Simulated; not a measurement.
Input and output of a relaxation of the atoms for Sr₃BiN (cubic antiperovskite, Pm-3m; P4mm at the start of this run, with one atom displaced; 5 atoms in the cell).

Level of theory: LDA (PW92), default PAW files made with PBE (plane waves).

The change in words: one atom moved by 0.15 angstrom; relax: default → atoms; relax.f_tol: default → 0.1 eV/Å. Reference geometry:
```
Sr3BiN
1.0
    5.20876     0.00000     0.00000
    0.00000     5.20876     0.00000
    0.00000     0.00000     5.20876
Sr Bi N
3 1 1
Direct
  0.50000   0.50000   0.00000
  0.00000   0.50000   0.50000
  0.50000   0.00000   0.50000
  0.00000   0.00000   0.00000
  0.50000   0.50000   0.50000
```

Reference input (self-consistent single point, DFT, LDA (PW92), plane waves, default PAW files made with PBE): basis.ecutwfc = 420 eV; kpoints.mp_grid.grid = 5 5 5; hamiltonian.xc = lda; hamiltonian.pseudopotentials = {kind: paw} (the program's default PAW files); scf.occupations.method = fermi_dirac; scf.occupations.width = 0.01 eV. This run's input differs from it in these lines:

```diff
@@ -7,3 +7,3 @@
   atoms:
-    - { symbol: Sr, position: [0.50000000, 0.50000000, 0.00000000] }
+    - { symbol: Sr, position: [0.50000000, 0.50000000, 0.02879800] }
     - { symbol: Sr, position: [0.00000000, 0.50000000, 0.50000000] }
@@ -21,2 +21,4 @@
   occupations: { method: fermi_dirac, width: 0.01 }
+relax:
+  f_tol: 0.1
 output:
```

Output (repeated stretches shortened):

```
   [... SCF lines of the steps left out ...]
relax step   1: F+E_penalty+E_count = -22797.61583490 eV  Δ(F+E_penalty+E_count) = +0.000e0 eV  max|allowed force component| = 7.729e-1 eV/Å  Δτ_max = 0.0000 Å  (6 SCF iters, dr2 threshold 1.00e-4 eV, accepted)
relax step   2: F+E_penalty+E_count = -22797.58157093 eV  Δ(F+E_penalty+E_count) = +3.426e-2 eV  max|allowed force component| = 6.936e-1 eV/Å  Δτ_max = 0.1948 Å  (6 SCF iters, dr2 threshold 3.73e-5 eV, rejected (line search))
relax step   3: F+E_penalty+E_count = -22797.66460177 eV  Δ(F+E_penalty+E_count) = -4.877e-2 eV  max|allowed force component| = 1.692e-1 eV/Å  Δτ_max = 0.0852 Å  (8 SCF iters, accepted)
relax step   4: F+E_penalty+E_count = -22797.67169384 eV  Δ(F+E_penalty+E_count) = -7.092e-3 eV  max|allowed force component| = 3.398e-3 eV/Å  Δτ_max = 0.0584 Å  (6 SCF iters, accepted)
the relaxation is at rest under the 8 symmetry operations that the run kept from its start: a minimum is not shown …
Free energy (F): -22797.671694 eV
Internal energy: -22797.671694 eV  (E = F + TS)
E sigma→0 (E₀):  -22797.671694 eV
Entropy (-TS):   -0.000000 eV (-0.000 meV/atom)
Fermi energy:    8.723017 eV
--- Forces (eV/Å), atoms counted from 1 ---
  atom   1  Sr    -0.00000000     0.00000000    -0.00194568
  atom   2  Sr    -0.00000000     0.00000000    -0.00162534
  atom   3  Sr    -0.00000000     0.00000000    -0.00162534
  atom   4  Bi     0.00000000     0.00000000     0.00158888
  atom   5  N      0.00000000     0.00000000     0.00334536
--- Stress (GPa, compression-positive) ---
   [... lines left out ...]
  atoms:
    - { symbol: Sr, position: [0.5, 0.5, 0.005937337283949045] }
    - { symbol: Sr, position: [-1.6638655707720665e-35, 0.5, 0.5058972197015511] }
    - { symbol: Sr, position: [0.5, 0.0, 0.5058972197015511] }
    - { symbol: Bi, position: [1.848739523080074e-36, 0.0, 0.0055650692841641754] }
    - { symbol: N, position: [0.5, 0.5, 0.5055011540287847] }
```

The run converged.  The full log also holds: “iter 5 did not close the SCF: its close was put off for the readings that it lacked (scf_convergence_deferred on its scf_iter line)”.

Summary of the result:
| Item | Result |
|---|---|
| Free energy E − TS (on the zero of these files) | -22797.6717 eV |
| Gap on the k-point mesh | 0.23 eV |
| Pressure | -2.73 GPa |
| Largest force (vector length) | 0.003 eV/Å |
| Relaxation steps | 4 |

The starting cell comes from a database of computed structures (which also holds hypothetical and non-ambient phases and stackings), without a prior relaxation at this level. Its lattice was rescaled by up to half a per cent. For this run, on top of that: one atom moved by 0.15 angstrom. Spin-orbit coupling is off. The relaxation keeps the symmetry of its start, so its end need not be a minimum. The program's pressure includes its estimate of the finite-basis (Pulay) stress.

Keys are those of the program.
